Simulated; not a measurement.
## Sb2Te3, alloy series

Base system: Sb$_{2}$Te$_{3}$ in the Bi2Te3 type structure (space group R-3m, No. 166).

```
CELL_PARAMETERS angstrom
      2.13805     1.23440     9.94161
     -2.13805     1.23440     9.94161
      0.00000    -2.46881     9.94161
ATOMIC_POSITIONS crystal
  Sb 0.39906 0.39906 0.39906
  Sb 0.60094 0.60094 0.60094
  Te 0.00000 0.00000 0.00000
  Te 0.21017 0.21017 0.21017
  Te 0.78983 0.78983 0.78983
```

The other end (x = 1) is Bi2Te3 (space group R-3m, No. 166): 33.66 Å³/atom, gap 0.26 eV.

Bi replaces a fraction x of Sb; each row is one arrangement (x, atoms in the cell, starting space group or random), fully relaxed.

All numbers come from plane-wave PAW DFT at the PBE-D3(BJ) level (unnamed code 420 eV), no spin-orbit coupling.

Notes on the quantities. band gap: uncertain: the edges found look like a band crossing or inverted bands; the base alone.

| case | band gap | volume per atom |
|---|---|---|
| base | 0.09 eV | 31.49 Å³ |
| x(Bi) = 0.25, 10 atoms, Cm | zero | 32.03 Å³ |
| x(Bi) = 0.25, 10 atoms, Pm | zero | 32.03 Å³ |
| x(Bi) = 0.25, 10 atoms, R3m | zero | 32.02 Å³ |
| x(Bi) = 0.5, 10 atoms, R-3m (arrangement B) | 0.10 eV | 32.55 Å³ |
| x(Bi) = 0.5, 10 atoms, R-3m (arrangement A) | 0.09 eV | 32.57 Å³ |
| x(Bi) = 0.5, 10 atoms, P2_1/m | 0.09 eV | [?] |
| x(Bi) = 0.75, 10 atoms, Pm | 0.18 eV | 33.12 Å³ |
| x(Bi) = 0.75, 10 atoms, Cm | 0.17 eV | 33.12 Å³ |
| x(Bi) = 0.75, 10 atoms, R3m | 0.18 eV | 33.11 Å³ |

Problem. Some entries are withheld; estimate them.

Solution. 
- x(Bi) = 0.5, 10 atoms, P2_1/m, volume per atom: 32.59 Å³

These are small ordered cells, not random alloys; other orderings at the same x differ. Spin-orbit coupling, missing from the scalar runs, can matter with Bi, Sb and Te. Whether these cells are dynamically stable was not tested. All final runs are without spin polarisation. Gaps under 0.05 eV, about the width of the smearing, are given as zero. The zero or small gap of BiSb3Te6, Sb2Te3, Bi2Te3 and BiSbTe3 can change with the level of theory.
